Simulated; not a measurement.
# Gaps of 6 crystals under hydrostatic pressure

Cells relaxed with r2SCAN to the stress (compression positive), bands by r2SCAN with spin-orbit coupling, rigid bands (plane waves, PAW). The ln V is that of the volume.

```csv
Crystal,gap unloaded (eV),tension (GPa),ln V (%),gap (eV),compression (GPa),ln V (%),gap (eV)
zincblende GaAs (F-43m),0.858,-2.00,2.95,0.625,2.00,-2.60,1.067
zincblende CdSe (F-43m),0.925,-2.00,4.27,0.828,2.00,-3.56,1.005
zincblende InP (F-43m),1.005,-2.00,3.15,0.820,2.00,-2.74,1.164
zincblende CdS (F-43m),1.530,-2.00,3.58,1.447,2.00,-3.07,1.602
zincblende BeTe (F-43m),2.087,-2.00,3.62,2.175,2.00,-3.17,2.008
zincblende BeS (F-43m),3.559,-2.00,2.13,3.606,2.00,-1.98,3.516
```

Question: Work out the change of the gap per unit ln V on each side. Which crystal answers most strongly to tension, and does the size follow the gap?

Answer: 
| Crystal | tension (eV) | compression (eV) |
|---|---|---|
| GaAs (F-43m) | -7.9 | -8.0 |
| CdSe (F-43m) | -2.3 | -2.2 |
| InP (F-43m) | -5.9 | -5.8 |
| CdS (F-43m) | -2.3 | -2.3 |
| BeTe (F-43m) | 2.4 | 2.5 |
| BeS (F-43m) | 2.2 | 2.2 |

Strongest under tension, with those that 0.01 eV in the gaps can't tell from it: GaAs (F-43m). The rank correlation of the size under tension with the unloaded gap is -0.60, but CdSe, CdS, BeTe and BeS lie too close in size to be ranked, so these rows show no firm link with the gap. In none of the 6 crystals do the two values differ in sign, so no turning point of the gap shows near zero load.

Gaps are resolved to about 0.01 eV, and the values are means up to the load shown; the lowest valley can differ between crystals and loads. Every relaxation keeps its starting phase, so transitions and fracture can't show.

Zincblende CdS and CdSe (F-43m) are not the forms stable at room temperature and pressure (those are wurtzite, space group No. 186); they are metastable.
